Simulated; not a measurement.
Pb: energy against volume

Pb (fcc, Fm-3m, 30.031 Å³/atom at rest, cube axes along x, y and z) under an equal strain ε along all three axes. PBEsol in a plane-wave DFT program (PAW, default set), scalar-relativistic without spin-orbit coupling, 420 eV, 23×23×23 Γ-centred mesh, Fermi-Dirac smearing 0.10 eV; ions are relaxed within the symmetry of each cell.

Here V stands for volume and E for E less E0.

```
volume (Å³/atom)  E less E0 (meV/atom)  pressure (GPa)
----------------  --------------------  --------------
28.265                           16.68            3.32
28.700                            9.08            2.39
29.139                            3.85            1.53
29.583                            0.86            0.73
30.031                            0.00           -0.01
30.484                            1.14           -0.69
30.941                            4.16           -1.32
31.403                            8.97           -1.90
31.870                           15.44           -2.44
32.816                               ?               ?
```

Problem. Using the third-order Birch-Murnaghan form, a cubic in V^(-2/3), estimate the missing E at V = 32.816 from the other rows, showing the fit.

Solution. With u = V^(-2/3) - 0.1036, the rows have u = 0.0041707, 0.0030790, 0.0020048, 0.0009455, -0.0000969, -0.0011248, -0.0021364, -0.0031340, -0.0041178. Least squares gives E = -0.003 + 29.9·u + 935113·u² + 4082324·u³. Residuals (row less fit): -0.004, 0.007, 0.002, -0.005, -0.003, -0.001, -0.001, 0.008, -0.005; standard error 0.006 (degrees of freedom: 5). Its minimum lies at u = -0.0000160, so V0 = (0.1035840)^(-3/2) = 30.00. There d²E/du² = 1870000, so B0 = (4/9) × 30.00^(-7/3) × 1870000 × 0.160218 = 47.6 GPa (the last factor turns the table's units into GPa). At the withheld row, u = -0.0060390, so E = -0.003 + 29.9 × (-0.0060390) + 935113 × (-0.0060390)² + 4082324 × (-0.0060390)³ = 33.020 meV/atom. The calculation gives 33.03 meV/atom, 0.010 meV/atom above the prediction (0.0 % of the range of E in the table). The row lies outside the fitted rows, so this is an extrapolation. The fitted rows scatter slightly more than rounding alone would give.

In a metal these values are sensitive to mesh and smearing; energies are taken to zero smearing, stresses follow the free energy. Other structures, which can take over under pressure, weren't tried. Rows are the converged runs of the series near zero and its far end; series whose fitted rows scatter by over a few per cent of the range, as at a crossing or softening among them, aren't shown in this form.
